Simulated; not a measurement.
Pair distribution function (B-N) of BN (wurtzite; a metastable form), cell B96N96, with the crystal as the starting point [in the run: it stayed crystalline; mean temperature 1497 K (target 1500 K); density 3.35 g/cm³, volume +4 % from the start crystal's; mean pressure -0.6 GPa against a target of 0; under uneven stress (diagonal components 0.8 GPa apart); Γ point only, which a denser mesh shifts by 0.0 GPa in pressure and 0.02 eV/Å in forces], from MD at 1497 K. These are PBE (plane waves, PAW) values and carry that method's errors. Volume per atom 6.16 Å³, mean pressure -0.6 GPa.

```
r (Å) | g(r)
     0.90 |  0.00
     0.94 |  0.00
     0.98 |  0.00
     1.02 |  0.00
     1.06 |  0.00
     1.10 |  0.00
     1.14 |  0.00
     1.18 |  0.00
     1.22 |  0.00
     1.26 |  0.00
     1.30 |  0.00
     1.34 |  0.03
     1.38 | # 0.25
     1.42 | #### 0.97
     1.46 | ########### 2.65
     1.50 | ##################### 5.11
     1.54 | ############################# 7.00
     1.58 | ############################## 7.37
     1.62 | ######################### 6.12
     1.66 | ################## 4.33
     1.70 | ########## 2.57
     1.74 | ###### 1.37
     1.78 | ### 0.68
     1.82 | # 0.28
     1.86 |  0.12
     1.90 |  0.05
     1.94 |  0.02
     1.98 |  0.01
     2.02 |  0.00
     2.06 |  0.00
     2.10 |  0.00
     2.14 |  0.00
     2.18 |  0.00
     2.22 |  0.00
     2.26 |  0.00
     2.30 |  0.00
     2.34 |  0.01
     2.38 |  0.02
     2.42 |  0.04
     2.46 |  0.08
     2.50 | # 0.16
     2.54 | # 0.26
     2.58 | ## 0.37
     2.62 | ## 0.45
     2.66 | ## 0.52
     2.70 | ## 0.53
     2.74 | ## 0.54
     2.78 | ## 0.56
     2.82 | ### 0.75
     2.86 | ##### 1.14
     2.90 | ####### 1.77
     2.94 | ########## 2.52
     2.98 | ############# 3.12
     3.02 | ############## 3.42
     3.06 | ############## 3.37
     3.10 | ############ 2.83
     3.14 | ######### 2.14
     3.18 | ###### 1.40
     3.22 | ### 0.78
     3.26 | ## 0.39
     3.30 | # 0.17
     3.34 |  0.07
     3.38 |  0.04
     3.42 |  0.06
     3.46 |  0.12
     3.50 | # 0.26
     3.54 | ## 0.49
     3.58 | ### 0.77
     3.62 | #### 1.10
     3.66 | ###### 1.41
     3.70 | ####### 1.61
     3.74 | ###### 1.59
     3.78 | ###### 1.57
     3.82 | ###### 1.54
     3.86 | ####### 1.62
     3.90 | ####### 1.83
     3.94 | ######## 2.04
     3.98 | ######## 2.08
     4.02 | ######## 1.95
     4.06 | ####### 1.62
     4.10 | ##### 1.19
     4.14 | ### 0.77
     4.18 | ## 0.45
     4.22 | # 0.23
     4.26 |  0.11
     4.30 |  0.05
     4.34 |  0.02
     4.38 |  0.02
     4.42 |  0.03
```

Problem. From the above, determine where the first shell ends and the number of neighbours in it.

Solution. g is nil from 2.0 to 2.3 Å, so any cut there serves; 4.0 N round each B and 4.0 B round each N in the shell, from n = 4πρ∫r²g(r)dr, where ρ is the number density of the neighbouring species alone, half that of all atoms.
